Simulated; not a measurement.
A run: Si with a change (tensor shear ε_xz = −0.80 %); the program, PBE, PAW, cutoff 420 eV, spin-orbit coupling left out, earlier PAW set.

Input:

Input:
```yaml
crystal:
  lattice:
    - [-0.0218795118, 2.7349389747, 2.7349389747]
    - [2.7130594629, 0, 2.7130594629]
    - [2.7349389747, 2.7349389747, -0.0218795118]
  atoms:
    - { symbol: Si, position: [0.5, 0.5, 0.5] }
    - { symbol: Si, position: [0.75, 0.75, 0.75] }
basis: { ecutwfc: 420, ecutrho_ratio: 4, xc_grid: 2, fft_grid_basis: typed }
kpoints: { mp_grid: { grid: [10, 10, 10] } }
hamiltonian:
  xc: pbe
  dispersion: none
  pseudopotentials: { paw: { folder: ./paw }, kind: paw }
scf: { occupations: { method: fermi_dirac, width: 0.05 }, convergence: { dr2_threshold: 0.0000000002 } }
relax: { f_tol: 0.005, max_steps: 50 }
output: { forces: true, stress: true }
checkpoint: { write: state.ck, write_every: 1000 }
```

Output (explanatory and most iteration lines left out):

```
Relaxation: its limit of steps is 50 (relax.max_steps)
Pseudopotential: Si, paw, valence charge 4
Crystal: 2 atoms, lattice volume = 40.911 Å³
Basis set: ecut = 420 eV, 821 PW (Γ), exchange–correlation on 54×54×54 points (8 copies of the dense FFT grid, shifted against one another)
Bands: 8, of which v1, the nominal top of the filled ones, is band 4 counted from 1 (3 counted from 0)
Symmetry: 8 space group operations
Space group: Imma (ITA 74), of the structure as read, at distance tolerance 3.4e-5 Å
k-points: 171 of 1000
Functional: x = pbe(κ = 0.804, μ = 0.2195149727645171), c = pbe(β = 0.06672455060314922)
SCF iter   1: F=—  HF=-1271.787394 eV  |F-HF|=—  |Δ(HF+E_count)|=         —  Δρ=4.51e-2  dr2=7.54e-1  ethr=3.10e-3  ⟨swp⟩=6.6  Hψ=13279  notcnv=0
SCF iter   2: F=—  HF=-1271.640978 eV  |F-HF|=—  |Δ(HF+E_count)|=   1.46e-1  Δρ=2.01e-2  dr2=1.31e-1  ethr=3.10e-3  ⟨swp⟩=2.0  Hψ=3284  notcnv=0
SCF 1 converged in 8 iterations: F = -1271.619787 eV  dr2 = 2.46e-12
relax step   1: F+E_penalty+E_count = -1271.61978734 eV  Δ(F+E_penalty+E_count) = +0.000e0 eV  max|allowed force component| = 1.452e-1 eV/Å  Δτ_max = 0.0000 Å  (8 SCF iters, accepted)
Crystal: 2 atoms, lattice volume = 40.911 Å³
SCF iter   1: F=—  HF=-1271.620554 eV  |F-HF|=—  |Δ(HF+E_count)|=         —  Δρ=3.16e-4  dr2=2.67e-5  ethr=2.91e-7  ⟨swp⟩=2.4  Hψ=7528  notcnv=0
SCF iter   2: F=—  HF=-1271.620561 eV  |F-HF|=—  |Δ(HF+E_count)|=   6.11e-6  Δρ=1.50e-4  dr2=5.88e-6  ethr=2.91e-7  ⟨swp⟩=1.0  Hψ=1368  notcnv=0
SCF 2 converged in 5 iterations: F = -1271.620561 eV  dr2 = 9.69e-12
relax step   2: F+E_penalty+E_count = -1271.62056138 eV  Δ(F+E_penalty+E_count) = -7.740e-4 eV  max|allowed force component| = 2.946e-2 eV/Å  Δτ_max = 0.0044 Å  (5 SCF iters, accepted)
Crystal: 2 atoms, lattice volume = 40.911 Å³
SCF iter   1: F=—  HF=-1271.620586 eV  |F-HF|=—  |Δ(HF+E_count)|=         —  Δρ=8.01e-5  dr2=1.71e-6  ethr=2.17e-7  ⟨swp⟩=2.1  Hψ=4831  notcnv=0
SCF iter   2: F=—  HF=-1271.620595 eV  |F-HF|=—  |Δ(HF+E_count)|=   9.09e-6  Δρ=3.84e-5  dr2=3.86e-7  ethr=2.14e-8  ⟨swp⟩=1.0  Hψ=2736  notcnv=0
SCF 3 converged in 4 iterations: F = -1271.620595 eV  dr2 = 6.41e-11
relax step   3: F+E_penalty+E_count = -1271.62059465 eV  Δ(F+E_penalty+E_count) = -3.327e-5 eV  max|allowed force component| = 3.150e-6 eV/Å  Δτ_max = 0.0011 Å  (4 SCF iters, accepted)
SCF converged after 4 iterations
Free energy (F): -1271.620595 eV
Internal energy: -1271.620573 eV  (E = F + TS)
E sigma→0 (E₀):  -1271.620584 eV
Entropy (-TS):   -0.000021 eV (-0.011 meV/atom)
Fermi energy:    6.298886 eV
--- Forces (eV/Å), atoms counted from 1 ---
  atom   1  Si    -0.00000000    -0.00000315    -0.00000000
  atom   2  Si     0.00000000     0.00000315     0.00000000
--- Stress (GPa, compression-positive) ---
        0.010173      -0.000000       1.187750
       -0.000000      -0.007214      -0.000000
        1.187750      -0.000000       0.010173
  P = ⅓ Tr σ = 0.0044 GPa (0.044 kbar)
--- Relaxed structure (3 steps of the walk, 3 accepted, 0 SCFs on fresh bases) ---
  atoms:
    - { symbol: Si, position: [0.4989832146302693, 0.5010167853697306, 0.4989832146302693] }
    - { symbol: Si, position: [0.7510167853697304, 0.748983214630269, 0.7510167853697309] }
```

The cells carry an imposed strain or load. Whether these cells are dynamically stable was not tested. The cell was made from Si in the diamond structure (space group Fd-3m, No. 227) by this change: tensor shear ε_xz = −0.80 %.
